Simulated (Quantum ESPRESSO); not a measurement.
# A self-consistent single point of Mg15W (P-6m2, 16 atoms in the cell) with Quantum ESPRESSO

Method: PBEsol, SSSP 1.1.2 efficiency (PBE) pseudopotentials (plane waves; Quantum ESPRESSO).

Input as run:

```fortran
&CONTROL
   calculation = 'scf'
   prefix = 'Mg15W'
   outdir = './out'
   pseudo_dir = './'
   tprnfor = .true.
   tstress = .true.
/
&SYSTEM
   ibrav = 0
   celldm(1) = 11.898623148
   nat = 16
   ntyp = 2
   ecutwfc = 40
   ecutrho = 320
   occupations = 'smearing'
   smearing = 'fd'
   degauss = 0.0073499
   input_dft = 'pbesol'
/
&ELECTRONS
   conv_thr = 1.0d-10
/
ATOMIC_SPECIES
Mg    24.3050  Mg.pbe-n-kjpaw_psl.0.3.0.UPF
W    183.8400  W_pbe_v1.2.uspp.F.UPF
CELL_PARAMETERS {alat}
   1.000000000     0.000000000     0.000000000
  -0.500000000     0.866025404     0.000000000
   0.000000000     0.000000000     1.598172259
ATOMIC_POSITIONS {angstrom}
Mg    0.000000000    0.000000000    5.031430000
Mg   -1.573742264    2.726674025    0.000000000
Mg    0.000000000    5.452475584    0.000000000
Mg    1.573742264    2.726674025    0.000000000
Mg   -1.564911450    2.731772498    5.031430000
Mg    0.000000000    5.442278639    5.031430000
Mg    1.564911450    2.731772498    5.031430000
Mg    0.000000000    1.751856980    7.638717026
Mg   -1.631087458    4.576983327    2.424142974
Mg    1.631087458    4.576983327    7.638717026
Mg    0.000000000    1.751856980    2.424142974
Mg   -1.631087458    4.576983327    7.638717026
Mg    1.631087458    4.576983327    2.424142974
Mg    3.148240106    1.817637272    7.523899793
Mg    3.148240106    1.817637272    2.538960207
W     0.000000000    0.000000000    0.000000000
K_POINTS {automatic}
4 4 3  0 0 0
```

Output (repeated stretches shortened):

```
     file Mg.pbe-n-kjpaw_psl.0.3.0.UPF: wavefunction(s)  3S renormalized

     Message from routine setup:
     using ibrav=0 with symmetry is DISCOURAGED, use correct ibrav instead
     G-vector sticks info
     --------------------
     sticks:   dense  smooth     PW     G-vecs:    dense   smooth      PW
     Sum        3115    1555    433               225331    79619   11609

     bravais-lattice index     =            0
     lattice parameter (alat)  =      11.8986  a.u.
     unit-cell volume          =    2331.5479 (a.u.)^3
     number of atoms/cell      =           16
     number of atomic types    =            2
     number of electrons       =        44.00
     number of Kohn-Sham states=           26
     kinetic-energy cutoff     =      40.0000  Ry
     charge density cutoff     =     320.0000  Ry
     scf convergence threshold =      1.0E-10
     mixing beta               =       0.7000
     number of iterations used =            8  plain     mixing
     Exchange-correlation= PBESOL
                           (   1   4  10   8   0   0   0)

     crystal axes: (cart. coord. in units of alat)
               a(1) = (   1.000000   0.000000   0.000000 )
               a(2) = (  -0.500000   0.866025   0.000000 )
               a(3) = (   0.000000   0.000000   1.598172 )

     reciprocal axes: (cart. coord. in units 2 pi/alat)
               b(1) = (  1.000000  0.577350 -0.000000 )
               b(2) = (  0.000000  1.154701  0.000000 )
               b(3) = (  0.000000 -0.000000  0.625715 )

     ./Mg.pbe-n-kjpaw_psl.0.3.0.UPF
     Pseudo is Projector augmented-wave + core cor, Zval =  2.0
     Shape of augmentation charge: PSQ
     Using radial grid of 1129 points,  4 beta functions with:
     Q(r) pseudized with 0 coefficients

     ./W_pbe_v1.2.uspp.F.UPF
     Pseudo is Ultrasoft + core correction, Zval = 14.0
     Using radial grid of  923 points,  8 beta functions with:
   [... lines left out ...]
        14        Mg     tau(  14) = (   0.5000000   0.2886751   1.1949374  )
        15        Mg     tau(  15) = (   0.5000000   0.2886751   0.4032348  )
        16        W      tau(  16) = (   0.0000000   0.0000000   0.0000000  )

     number of k points=     8  Fermi-Dirac smearing, width (Ry)=  0.0073
                       cart. coord. in units 2pi/alat
        k(    1) = (   0.0000000   0.0000000   0.0000000), wk =   0.0416667
        k(    2) = (   0.0000000   0.0000000   0.2085716), wk =   0.0833333
        k(    3) = (   0.0000000   0.2886751   0.0000000), wk =   0.2500000
        k(    4) = (   0.0000000   0.2886751   0.2085716), wk =   0.5000000
        k(    5) = (   0.0000000  -0.5773503   0.0000000), wk =   0.1250000
        k(    6) = (   0.0000000  -0.5773503   0.2085716), wk =   0.2500000
        k(    7) = (   0.2500000   0.4330127   0.0000000), wk =   0.2500000
        k(    8) = (   0.2500000   0.4330127   0.2085716), wk =   0.5000000

     Dense  grid:   225331 G-vectors     FFT dimensions: (  72,  72, 120)

     Smooth grid:    79619 G-vectors     FFT dimensions: (  48,  48,  80)

     Initial potential from superposition of free atoms

     starting charge      43.8858, renormalised to      44.0000

     negative rho (up, down):  6.507E-02 0.000E+00
     Self-consistent Calculation

     iteration #  1     ecut=    40.00 Ry     beta= 0.70
     Davidson diagonalization with overlap
     ethr =  1.00E-02,  avg # of iterations =  2.0

     negative rho (up, down):  6.923E-02 0.000E+00

     total energy              =    -648.08731958 Ry
     estimated scf accuracy    <       2.39069648 Ry

     iteration #  2     ecut=    40.00 Ry     beta= 0.70
     Davidson diagonalization with overlap
     ethr =  5.43E-03,  avg # of iterations =  7.4

     negative rho (up, down):  6.806E-02 0.000E+00

     total energy              =    -646.77658066 Ry
     estimated scf accuracy    <      55.13175706 Ry

     iteration #  3     ecut=    40.00 Ry     beta= 0.70
     Davidson diagonalization with overlap
     ethr =  5.43E-03,  avg # of iterations =  6.1

     negative rho (up, down):  6.730E-02 0.000E+00

     total energy              =    -649.61879807 Ry
     estimated scf accuracy    <       6.33477771 Ry

   [... 22 blocks of this kind left out ...]

     iteration # 26     ecut=    40.00 Ry     beta= 0.70
     Davidson diagonalization with overlap
     ethr =  3.75E-13,  avg # of iterations =  1.0

     negative rho (up, down):  6.730E-02 0.000E+00

     total energy              =    -649.95866902 Ry
     estimated scf accuracy    <          1.3E-10 Ry

     iteration # 27     ecut=    40.00 Ry     beta= 0.70
     Davidson diagonalization with overlap
     ethr =  2.94E-13,  avg # of iterations =  1.0

     negative rho (up, down):  6.730E-02 0.000E+00
     End of self-consistent calculation

          k = 0.0000 0.0000 0.0000 (  9933 PWs)   bands (ev):

   -69.0812 -33.2855 -33.2855 -33.2780  -2.5744  -1.0923  -1.0281   1.9920
     2.0989   2.0989   2.3913   2.5219   2.5219   3.0113   3.0113   3.0418
     3.1975   3.4571   3.4749   3.4749   3.5921   3.5921   3.6274   3.8839
     3.8839   4.1354

          k = 0.0000 0.0000 0.2086 (  9908 PWs)   bands (ev):

   -69.0812 -33.2855 -33.2855 -33.2778  -2.4054  -1.8925   0.0761   1.4621
     2.1941   2.1941   2.2228   2.5156   2.5156   2.5447   2.8996   2.8996
     2.9269   3.0021   3.0498   3.0498   3.7681   3.7681   4.3899   4.3899
     4.4869   4.9950

   [... 6 blocks of this kind left out ...]

     the Fermi energy is     4.5032 ev

!    total energy              =    -649.95866901 Ry
     estimated scf accuracy    <          3.4E-11 Ry
     smearing contrib. (-TS)   =      -0.02082013 Ry
     internal energy E=F+TS    =    -649.93784888 Ry

     The total energy is F=E-TS. E is the sum of the following terms:
     one-electron contribution =    -105.42622523 Ry
     hartree contribution      =      64.18844837 Ry
     xc contribution           =     -64.64289840 Ry
     ewald contribution        =     -87.30614028 Ry
     one-center paw contrib.   =    -456.75103334 Ry

     convergence has been achieved in  27 iterations

     negative rho (up, down):  6.730E-02 0.000E+00

     Forces acting on atoms (cartesian axes, Ry/au):

     atom    1 type  1   force =     0.00000000    0.00000000    0.00000000
     atom    2 type  1   force =    -0.00135617   -0.00078298    0.00000000
     atom    3 type  1   force =    -0.00000000    0.00156597   -0.00000000
     atom    4 type  1   force =     0.00135617   -0.00078298    0.00000000
     atom    5 type  1   force =     0.00156961    0.00090622    0.00000000
     atom    6 type  1   force =    -0.00000000   -0.00181243    0.00000000
     atom    7 type  1   force =    -0.00156961    0.00090622    0.00000000
     atom    8 type  1   force =    -0.00000000   -0.00083930    0.00385409
     atom    9 type  1   force =    -0.00072685    0.00041965   -0.00385409
     atom   10 type  1   force =     0.00072685    0.00041965    0.00385409
     atom   11 type  1   force =     0.00000000   -0.00083930   -0.00385409
     atom   12 type  1   force =    -0.00072685    0.00041965    0.00385409
     atom   13 type  1   force =     0.00072685    0.00041965   -0.00385409
     atom   14 type  1   force =     0.00000000   -0.00000000    0.00112554
     atom   15 type  1   force =     0.00000000    0.00000000   -0.00112554
     atom   16 type  2   force =     0.00000000   -0.00000000    0.00000000

     Total force =     0.010635     Total SCF correction =     0.000004

     negative rho (up, down):  6.730E-02 0.000E+00
          total   stress  (Ry/bohr**3)                   (kbar)     P=      -10.72
  -0.00005989   0.00000000   0.00000000           -8.81        0.00        0.00
   0.00000000  -0.00005989   0.00000000            0.00       -8.81        0.00
   0.00000000   0.00000000  -0.00009892            0.00        0.00      -14.55

   JOB DONE.
```

The run converged in 27 iterations. At Γ, however, all 26 computed bands lie below the Fermi energy, so filled states may be missing there. The energy, Fermi level and forces should be checked with more bands (`nbnd`).

The starting cell comes from a database of computed structures (which also holds hypothetical and non-ambient phases and stackings), without a prior relaxation at this level. Spin polarisation is off.

Cost on one core of a shared machine: roughly 5 min.
